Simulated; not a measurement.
InP: carrier doping

Base system: InP in the zinc blende structure (space group F-43m, No. 216).

```xyz
2
Lattice="0.0000 2.9799 2.9799 2.9799 0.0000 2.9799 2.9799 2.9799 0.0000" Properties=species:S:1:pos:R:3 pbc="T T T"
P      4.4698     4.4698     4.4698
In     0.0000     0.0000     0.0000
```

Carriers are added at fixed cell with a uniform background; the Fermi–Dirac width is that of 300 K.

Method: DFT with PBE, PAW potentials and a 420 eV plane-wave cutoff, scalar-relativistic without spin-orbit coupling, earlier PAW set.

Notes on the quantities. Fermi level from band edge: Fermi level relative to the doped band's edge (positive inside the band; to 0.05 eV).

| case | Fermi level from band edge | gap between the host's bands |
|---|---|---|
| undoped | – | 0.44 eV |
| electrons 1.0×10^21 cm⁻³ | +1.15 eV | 0.43 eV |
| electrons 3.0×10^21 cm⁻³ | +1.45 eV | 0.41 eV |
| electrons 7.0×10^21 cm⁻³ | +1.70 eV | 0.37 eV |
| electrons 1.0×10^22 cm⁻³ | +1.85 eV | 0.34 eV |
| holes 1.0×10^21 cm⁻³ | +0.20 eV | 0.46 eV |
| holes 3.0×10^21 cm⁻³ | +0.45 eV | 0.50 eV |
| holes 7.0×10^21 cm⁻³ | +0.70 eV | 0.58 eV |
| holes 1.0×10^22 cm⁻³ | +0.80 eV | 0.64 eV |

Charged cell with a jellium background: band edges are those of the host's band count, energies are not comparable with the neutral cell, and many-body gap narrowing is missing. Stability against distortions was not tested.
